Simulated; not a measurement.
# H on the 1x1 (110) surface of 3C silicon carbide (cut with top plane C + Si), one in a 2x2 cell, started at the site 'top C'

Level of theory: r2SCAN, at the PBE geometry and the start's symmetry (plane waves to 500 eV, PAW).

Model: 49-atom slab, 7.7 Å thick at the start under the adsorbate (thin: gaps and levels are the slab's own), 3x3x1 mesh, Fermi-Dirac 0.01 eV, dipole correction, single point; on the structure that PBE left under its start's symmetry; spin-polarised, ending with about 0.1 μB a cell, a value that depends on the mesh; orders that need a larger cell were not tried, no spin-orbit, no U, no dispersion correction. The slab shows no gap on its mesh, and its bare bottom face carries part of the spin: charge can pass between the faces, so the adsorption energy, the work function and the change of the vacuum step may depend on the slab and aren't those of the top face alone. The program's check for a lower electronic state was not made. At the end it is bonded to C. In PBE it is, or lies within 0.03 eV of, the lowest of the starts that converged; the order may differ at this level.

```json
{
 "adsorption energy against ½ H2(g) at the same level": "-1.17 eV",
 "work_function_of_the_top_face": "3.82 eV",
 "change_of_the_step_from_the_bottom_to_the_top_vacuum_level_against_the_clean_slab": "-1.02 eV",
 "height of the binding atom over the mean of the host atoms within 0.3 Å of the top one": "0.967 Å",
 "nearest_host_atoms_of_the_binding_atom": "C at 1.10 Å, Si at 2.49 Å, Si at 2.49 Å",
 "note": "the adsorbate left its starting site by 0.6 Å",
 "cost": "about 11 core-minutes (a rough figure)"
}
```

A negative adsorption energy means that the adsorbate is more stable on the surface than in its reference.
